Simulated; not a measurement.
# A computed series for ZnGeP2: response to strain

Start from ZnGeP₂ in the chalcopyrite structure (space group I-42d, No. 122; a = 5.500 Å, c = 10.844 Å). Axes: x, y, z lie along a, b, c of the conventional cell.

Strains are applied to the cell and any free atomic positions relax.

Method: PBE, PAW, cutoff 420 eV, scalar-relativistic without spin-orbit coupling.

Notes on the quantities. energy relative to the base: free energy F; pressure: mean of the normal stresses, compression positive; band gap: an upper bound: an edge found on the path is not a true extremum; the base alone.

```csv
variant,volume per atom,energy relative to the base,pressure,band gap
base,20.50 Å³,0 meV/atom,0.0 kbar,1.14 eV
isotropic strain −1.07 %,19.85 Å³,+5.1 meV/atom,25.8 kbar,1.19 eV
isotropic strain +1.21 %,21.26 Å³,___,___,0.93 eV
uniaxial strain ε_zz = +4.22 %,21.37 Å³,+13 meV/atom,-28.1 kbar,0.83 eV
```

Q: What belongs in the blanks?

A: 
- isotropic strain +1.21 %, energy relative to the base: +6.0 meV/atom
- isotropic strain +1.21 %, pressure: -24.6 kbar

Gaps are read on the SCF mesh and a high-symmetry path. Whether these cells are dynamically stable was not tested.
